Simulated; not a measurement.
# Short convergence ladders for the (001) slab of TiSi2 (cut from a parent of space group no. 70; 12 atoms in the cell)

```
TiSi2
1.0
    4.77492     0.00000     0.00000
   -7.14391     4.14581     0.00000
    0.00000     0.00000    20.41349
Si Ti
8 4
Cartesian
 -5.98253   3.47183  13.41348
 -1.16139   0.67398  13.41348
 -2.34588   2.74689   7.00001
 -0.02311   1.39892   7.00001
 -2.41057   1.39892   9.13779
 -4.73334   2.74689   9.13779
  1.22608   0.67398  11.27570
 -3.59506   3.47183  11.27570
 -3.57196   2.07291  13.41348
  2.38746   0.00000   7.00001
  0.00000   0.00000   9.13779
 -1.18449   2.07291  11.27570
```

Base method: PBE (plane waves, PAW).

Base settings: basis.ecutwfc = 420 eV; kpoints.mp_grid.grid = 6 4 1; hamiltonian.xc = pbe; hamiltonian.pseudopotentials = {kind: paw} (the program's default PAW files); scf.occupations.method = gaussian; scf.occupations.width = 0.1 eV.

The count of work is k-points × plane waves × bands × iterations; it is no time. Core times come from one kind of shared machine, to one figure; runs under 30 s give none.

**The vacuum**

The mesh stays at the base's, so the ladder's end is converged at best in this setting alone.

Only quantities that move along the ladder and can be compared are tabulated.

```csv
vacuum between outermost atoms (Å),free energy less the last step's (meV/atom),largest difference of a force vector from the last step's (eV/Å),count of work / last
3.0,-129.85,1.180,0.23
4.0,-19.87,0.345,0.29
5.0,-4.79,0.111,0.32
6.0,-1.53,0.051,0.34
7.0,-0.61,0.025,0.37
8.0,-0.26,0.012,0.40
10.0,-0.04,0.002,0.45
12.0,-0.01,0.000,0.51
14.0,0.00,0.000,0.56
17.0,0.00,0.000,0.64
20.0,0.00,0.000,0.73
25.0,0.00,0.000,0.86
30.0,0.00,0.000,1.0
```

Smallest vacuum between outermost atoms (Å) that holds the forces within 0.005 eV/Å of the last step, with all finer ones: 10.0; the step before is off by 0.012 eV/Å.

Smallest vacuum between outermost atoms (Å) that holds the free energy within 2 meV/atom of the last step, with all finer ones: 6.0, at 0.34 of the last step's count of work; the step before is off by 4.8 meV/atom.

**The k-point mesh**

Only quantities that move along the ladder and can be compared are tabulated.

```tsv
kpoints.mp_grid.grid	free energy less the last step's (meV/atom)	largest difference of a force vector from the last step's (eV/Å)	count of work / last	core time / last (rough)
3 2 1	-1.32	0.481	0.015	–
4 2 1	-19.43	0.257	0.020	–
4 3 1	-4.42	0.097	0.021	–
5 3 1	3.84	0.103	0.024	–
6 4 1	-6.30	0.093	0.041	–
7 4 1	0.89	0.068	0.044	–
9 5 1	-0.02	0.025	0.068	–
10 6 1	0.32	0.019	0.094	0.08
12 7 1	0.02	0.014	0.13	0.1
14 8 1	-0.16	0.010	0.17	0.1
16 9 1	-0.39	0.010	0.21	0.2
19 11 1	-0.07	0.004	0.31	0.3
22 13 1	0.03	0.003	0.42	0.4
26 15 1	-0.02	0.002	0.58	0.5
30 18 1	0.00	0.000	1.0	1
```

Coarsest kpoints.mp_grid.grid that holds the free energy within 0.5 meV/atom of the last step, with all finer ones: 9 5 1, at 0.068 of the last step's count of work; the step before is off by 0.89 meV/atom.

**The plane-wave cutoff**

The mesh stays at the base's, so the ladder's end is converged at best in this setting alone.

Only quantities that move along the ladder and can be compared are tabulated.

```tsv
basis.ecutwfc	free energy less the last step's (meV/atom)	largest difference of a force vector from the last step's (eV/Å)	count of work / last
210 eV	1430.78	0.399	0.14
250 eV	375.14	0.047	0.18
295 eV	64.34	0.051	0.23
355 eV	4.26	0.002	0.28
420 eV	0.77	0.001	0.35
505 eV	0.32	0.001	0.47
630 eV	0.12	0.000	0.65
840 eV	0.00	0.000	1.0
```

Coarsest basis.ecutwfc that holds the free energy within 5 meV/atom of the last step, with all finer ones: 355 eV, at 0.28 of the last step's count of work; the step before is off by 64 meV/atom.

Coarsest basis.ecutwfc that holds the forces within 0.02 eV/Å of the last step, with all finer ones: 355 eV, at 0.28 of the last step's count of work; the step before is off by 0.051 eV/Å.

On the base run: the starting cell comes from a database of computed structures (which also holds hypothetical and non-ambient phases and stackings), without a prior relaxation at this level. The slab is cut from that crystal, and its faces are unrelaxed. Its lattice was rescaled by up to half a per cent. Spin polarisation is off. Without a gap this mesh is coarse (it stands for a supercell whose shortest in-plane vector is 17 Å).

Left out of this page: 1 run of the series outside the window shown, repeating another row's setting, or not comparable; 1 run of the series stopped by limits of time or memory.

Keys are those of the program.
